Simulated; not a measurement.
NaNbO3 (Pm-3m), PBE, rigid bands: Condition of this run: functional PBE, cell relaxed with it. band gap 1.66 eV, N_c = 9.26e19 cm⁻³ and N_v = 7.46e20 cm⁻³ at 300 K, conductivity masses of 0.439 mₑ (electrons) and 2.00 mₑ (holes). Take k_BT = 0.02585 eV.

Question: What thermal injection velocity √(2k_BT/πm) limits a ballistic channel?

Answer: 8.12e6 cm/s for electrons and 3.80e6 cm/s for holes, a ratio of √(m_h/m_e) = 2.13, for dilute carriers.

Question: What built-in voltage has an abrupt junction with N_A = 1e17 and N_D = 1e18 cm⁻³, all dopants ionised?

Answer: V_bi = E_g/e − (k_BT/e) ln(N_c N_v/(N_A N_D)) = 1.66 − 0.02585 × 13.45 = 1.31 V. It follows the computed gap one for one.

Question: Find the intrinsic carrier density and the intrinsic Fermi level.

Answer: n_i = √(N_c N_v) exp(−E_g/2k_BT) = 2.63e20 × exp(−32.11) = 3.0e6 cm⁻³. The level lies (k_BT/2) ln(N_v/N_c) = 27 meV from mid-gap (positive towards the conduction band). Each 0.1 eV added to the gap lowers n_i by a factor of 6.9.

Rigid, parabolic bands with the computed gap; masses take one relaxation time for all states. Spin-orbit coupling is left out; where it splits the top of the valence band, N_v and the p-type Seebeck coefficient come out somewhat high without it.

NaNbO3 (Pm-3m): a high-temperature phase held by its symmetry.
